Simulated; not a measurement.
A computed series for TaCo3: pressure series

The reference is TaCo3 in the Cu3Au type structure (space group Pm-3m, No. 221; a = 3.589 Å; non-magnetic).

Cell and atoms are relaxed at each pressure.

All numbers come from PBEsol, no spin-orbit coupling.

Notes on the quantities. enthalpy: H = E + PV relative to the base's energy.

```json
[
 {"change": "base", "density": "12.85 g/cm³", "enthalpy": "–", "shortest interatomic distance": "4.796 bohr"},
 {"change": "pressure −2 GPa", "density": "12.75 g/cm³", "enthalpy": "-0.14 eV/atom", "shortest interatomic distance": "4.808 bohr"},
 {"change": "pressure −1 GPa", "density": "12.80 g/cm³", "enthalpy": "-0.07 eV/atom", "shortest interatomic distance": "4.802 bohr"},
 {"change": "pressure 0.3 GPa", "density": "12.86 g/cm³", "enthalpy": "+0.02 eV/atom", "shortest interatomic distance": "4.794 bohr"},
 {"change": "pressure 0.7 GPa", "density": "12.88 g/cm³", "enthalpy": "+0.05 eV/atom", "shortest interatomic distance": "4.792 bohr"},
 {"change": "pressure 1.5 GPa", "density": "12.92 g/cm³", "enthalpy": "+0.11 eV/atom", "shortest interatomic distance": "4.787 bohr"},
 {"change": "pressure 3 GPa", "density": "12.99 g/cm³", "enthalpy": "+0.22 eV/atom", "shortest interatomic distance": "4.779 bohr"},
 {"change": "pressure 5 GPa", "density": "13.08 g/cm³", "enthalpy": "+0.36 eV/atom", "shortest interatomic distance": "4.768 bohr"},
 {"change": "pressure 7.5 GPa", "density": "13.18 g/cm³", "enthalpy": "+0.53 eV/atom", "shortest interatomic distance": "4.755 bohr"},
 {"change": "pressure 10 GPa", "density": "13.29 g/cm³", "enthalpy": "+0.71 eV/atom", "shortest interatomic distance": "4.742 bohr"}
]
```

Load acts through the strain it causes; cell and atoms are relaxed under it. No phonon test of stability was made. No other phases were tried under pressure. Seeded moments were not kept for the base. All final runs are without spin polarisation.
